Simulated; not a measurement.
Partial pair distribution functions of a relaxed model of amorphous Si24O48Co, broadened by 0.06 Å; density 2.31 g/cm³. Calculation: PBE, scalar-relativistic without spin-orbit coupling (plane waves to 420 eV, PAW). In the spin-polarised cell the level spacing at the Fermi energy can part levels of unlike spin.

The cell was made by melting and quenching with the CHGNet potential and then relaxed with DFT. O atoms were pushed apart under 1.9 Å during the dynamics, to hinder bonds among them. The hot cell started wider than the set density and was brought back towards it in steps. It is the lowest in DFT energy of 2 quenches. It is a model cell: composition and starting density were chosen by hand, and all elements were melted together. No dispersion term was used. Its density started from a set value of 2.27 and ended at 2.31 g/cm³. Cooling (nominally 400 K/ps over its main leg) ran many orders faster than in experiment, which tends to leave more defects and strain. A cell of this size samples the disorder only roughly. The volume was free in the relaxation, at fixed shape. Stress components on the final sampling reach 2.2 GPa.

```json
[
 {"r (Å)": "1.40", "g Si-O": "0.02", "g O-Co": "0.00", "g Si-Si": "0.00", "g O-O": "0.00"},
 {"r (Å)": "1.50", "g Si-O": "1.62", "g O-Co": "0.00", "g Si-Si": "0.00", "g O-O": "0.00"},
 {"r (Å)": "1.60", "g Si-O": "13.91", "g O-Co": "0.01", "g Si-Si": "0.00", "g O-O": "0.00"},
 {"r (Å)": "1.70", "g Si-O": "10.05", "g O-Co": "0.53", "g Si-Si": "0.00", "g O-O": "0.00"},
 {"r (Å)": "1.80", "g Si-O": "0.77", "g O-Co": "3.45", "g Si-Si": "0.00", "g O-O": "0.00"},
 {"r (Å)": "1.90", "g Si-O": "0.01", "g O-Co": "1.66", "g Si-Si": "0.00", "g O-O": "0.00"},
 {"r (Å)": "2.00", "g Si-O": "0.00", "g O-Co": "3.09", "g Si-Si": "0.00", "g O-O": "0.00"},
 {"r (Å)": "2.10", "g Si-O": "0.00", "g O-Co": "4.26", "g Si-Si": "0.00", "g O-O": "0.00"},
 {"r (Å)": "2.20", "g Si-O": "0.00", "g O-Co": "0.81", "g Si-Si": "0.04", "g O-O": "0.01"},
 {"r (Å)": "2.30", "g Si-O": "0.00", "g O-Co": "0.01", "g Si-Si": "0.51", "g O-O": "0.12"},
 {"r (Å)": "2.40", "g Si-O": "0.00", "g O-Co": "0.00", "g Si-Si": "0.49", "g O-O": "0.22"},
 {"r (Å)": "2.50", "g Si-O": "0.00", "g O-Co": "0.00", "g Si-Si": "0.04", "g O-O": "1.35"},
 {"r (Å)": "2.60", "g Si-O": "0.01", "g O-Co": "0.00", "g Si-Si": "0.00", "g O-O": "4.77"},
 {"r (Å)": "2.70", "g Si-O": "0.13", "g O-Co": "0.00", "g Si-Si": "0.06", "g O-O": "5.57"},
 {"r (Å)": "2.80", "g Si-O": "0.15", "g O-Co": "0.03", "g Si-Si": "1.03", "g O-O": "2.46"},
 {"r (Å)": "2.90", "g Si-O": "0.08", "g O-Co": "1.02", "g Si-Si": "2.97", "g O-O": "0.93"},
 {"r (Å)": "3.00", "g Si-O": "0.34", "g O-Co": "2.51", "g Si-Si": "3.86", "g O-O": "0.59"},
 {"r (Å)": "3.10", "g Si-O": "0.44", "g O-Co": "1.20", "g Si-Si": "3.25", "g O-O": "0.44"},
 {"r (Å)": "3.20", "g Si-O": "0.86", "g O-Co": "2.42", "g Si-Si": "2.11", "g O-O": "0.44"},
 {"r (Å)": "3.30", "g Si-O": "0.93", "g O-Co": "1.47", "g Si-Si": "0.62", "g O-O": "0.51"},
 {"r (Å)": "3.40", "g Si-O": "0.66", "g O-Co": "0.50", "g Si-Si": "0.04", "g O-O": "0.43"},
 {"r (Å)": "3.50", "g Si-O": "0.74", "g O-Co": "0.42", "g Si-Si": "0.07", "g O-O": "0.45"},
 {"r (Å)": "3.60", "g Si-O": "1.12", "g O-Co": "0.87", "g Si-Si": "0.17", "g O-O": "0.44"},
 {"r (Å)": "3.70", "g Si-O": "1.26", "g O-Co": "0.43", "g Si-Si": "0.26", "g O-O": "0.54"},
 {"r (Å)": "3.80", "g Si-O": "1.16", "g O-Co": "1.61", "g Si-Si": "0.34", "g O-O": "0.64"},
 {"r (Å)": "3.90", "g Si-O": "1.55", "g O-Co": "0.54", "g Si-Si": "0.18", "g O-O": "0.48"},
 {"r (Å)": "4.00", "g Si-O": "1.87", "g O-Co": "0.11", "g Si-Si": "0.16", "g O-O": "0.68"},
 {"r (Å)": "4.10", "g Si-O": "1.91", "g O-Co": "0.94", "g Si-Si": "0.40", "g O-O": "0.73"},
 {"r (Å)": "4.20", "g Si-O": "1.90", "g O-Co": "1.59", "g Si-Si": "0.85", "g O-O": "0.88"},
 {"r (Å)": "4.30", "g Si-O": "1.25", "g O-Co": "0.65", "g Si-Si": "1.00", "g O-O": "0.78"},
 {"r (Å)": "4.40", "g Si-O": "0.91", "g O-Co": "1.53", "g Si-Si": "1.41", "g O-O": "1.01"},
 {"r (Å)": "4.50", "g Si-O": "0.88", "g O-Co": "1.76", "g Si-Si": "1.54", "g O-O": "1.22"},
 {"r (Å)": "4.60", "g Si-O": "0.66", "g O-Co": "2.02", "g Si-Si": "0.51", "g O-O": "1.30"},
 {"r (Å)": "4.70", "g Si-O": "0.51", "g O-Co": "1.31", "g Si-Si": "1.09", "g O-O": "1.26"},
 {"r (Å)": "4.80", "g Si-O": "0.61", "g O-Co": "0.51", "g Si-Si": "1.33", "g O-O": "1.27"},
 {"r (Å)": "4.90", "g Si-O": "0.79", "g O-Co": "1.48", "g Si-Si": "1.15", "g O-O": "1.27"},
 {"r (Å)": "5.00", "g Si-O": "0.76", "g O-Co": "0.38", "g Si-Si": "1.42", "g O-O": "1.35"},
 {"r (Å)": "5.10", "g Si-O": "0.82", "g O-Co": "0.20", "g Si-Si": "1.18", "g O-O": "1.45"}
]
```

Within 1.92 Å each Si has 3.96 O neighbours on average.
